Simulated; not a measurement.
Thickness series in LiCl

Take LiCl in the rock salt structure (space group Fm-3m, No. 225; a = 5.1504 Å) as the base. Axes: x, y, z lie along the cube axes.

Free-standing slabs (2 atom(s) a layer) normal to the z axis with 15 Å of vacuum; in-plane cell held at bulk.

Method: PBE, no SOC.

```csv
change,band gap,gap character,smallest direct gap
base,6.26 eV,–,6.26 eV
1 layer,5.24 eV,"indirect, X → Γ",5.57 eV
2 layers,5.77 eV,"indirect, Γ–X (73 % along) → Γ",5.87 eV
3 layers,5.75 eV,"indirect, X → Γ",5.86 eV
4 layers,5.85 eV,"indirect, X → Γ",5.91 eV
5 layers,5.86 eV,"indirect, X → Γ",5.91 eV
6 layers,5.88 eV,"indirect, X → Γ",5.91 eV
7 layers,[?],"indirect, X → Γ",[?]
```

Fill in the withheld entries from the trend.


- 7 layers, band gap: 5.89 eV
- 7 layers, smallest direct gap: 5.92 eV

Gaps are Kohn–Sham eigenvalue differences; semilocal functionals usually give less than the measured gap. Stability against distortions was not tested. Labels are those of the standard path for the cell's own space group.
